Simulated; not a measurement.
Base system: SrHfO3 in the cubic perovskite structure (space group Pm-3m, No. 221; a = 4.106 Å).

Perturbation: a hydrostatic pressure of 1.5 GPa.

Levels (PAW): PBEsol (420 eV, without spin-orbit coupling); HSE06 (420 eV, scalar-relativistic without spin-orbit coupling).

The geometry is relaxed with PBEsol.

| Quantity | Value |
|---|---|
| PBEsol lowest conduction level above the VBM at special points | Γ 3.74 eV; X 4.32 eV; R 6.24 eV |

With HSE06 at the same geometry, the lowest conduction level above the VBM at special points goes from Γ 3.74 eV; X 4.32 eV; R 6.24 eV to Γ 5.40 eV; X 6.03 eV; R 7.96 eV.

Single points use the geometry relaxed with PBEsol. HSE06 gaps are upper bounds (no full band path). The levels and masses belong to the bands next to the band gap. Load acts through the strain it causes; cell and atoms are relaxed under it. No phonon test of stability was made. Many cubic perovskites are stable only at high temperature; tilts and polar distortions were not tested.
